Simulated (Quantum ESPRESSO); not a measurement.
# Convergence test for MgTi₂ (Cm, 6 atoms in the cell)

```yaml
crystal:
  lattice:
    - [5.62681, -1.44148, 0.00000]
    - [5.62681, 1.44148, 0.00000]
    - [-1.93156, 0.00000, 6.86684]
  atoms:
    - { symbol: Mg, position: [0.39116, 0.39116, 0.27902] }
    - { symbol: Mg, position: [0.05680, 0.05680, 0.61396] }
    - { symbol: Ti, position: [0.00269, 0.00269, 0.99816] }
    - { symbol: Ti, position: [0.67060, 0.67060, 0.32129] }
    - { symbol: Ti, position: [0.32611, 0.32611, 0.67879] }
    - { symbol: Ti, position: [0.71931, 0.71931, 0.94210] }
```

Method: LDA (PZ), GBRV 1.5 ultrasoft (LDA) pseudopotentials (plane waves; Quantum ESPRESSO).

The starting cell comes from a database of computed structures (which also holds hypothetical and non-ambient phases and stackings), without a prior relaxation at this level. Spin polarisation is off. In the base run, with a pressure of about -6 GPa the cell is away from its equilibrium volume at this level. Without a gap this mesh is coarse (it stands for a supercell whose shortest vector is 17 Å).

Held fixed: ecutwfc = 50 Ry; ecutrho = 400 Ry; occupations = smearing; smearing = gaussian; degauss = 0.0099958 Ry; potentials = {Mg: mg_lda_v1.4.uspp.F.UPF, Ti: ti_lda_v1.4.uspp.F.UPF}; conv_thr = 1e-10 Ry; mixing_beta = 0.3.

The k-point mesh (K_POINTS, automatic, unshifted) was refined from run 1 to run 4, over 1×1×1, 2×2×1, 3×3×2 and 6×6×3; energies are per atom, relative to the last run.

| run | ΔF (meV/atom) | pressure (GPa) | largest force (eV/Å) | k-points | plane waves |
|---|---|---|---|---|---|
| 1 | -1107.7 | -2.98 | 0.897 | 1 | 4491 |
| 2 | -163.3 | -9.93 | 0.435 | 3 | 4500 |
| 3 | 14.5 | -6.41 | 0.273 | 8 | 4508 |
| 4 | 0.00 | -6.26 | 0.232 | 34 | 4511 |
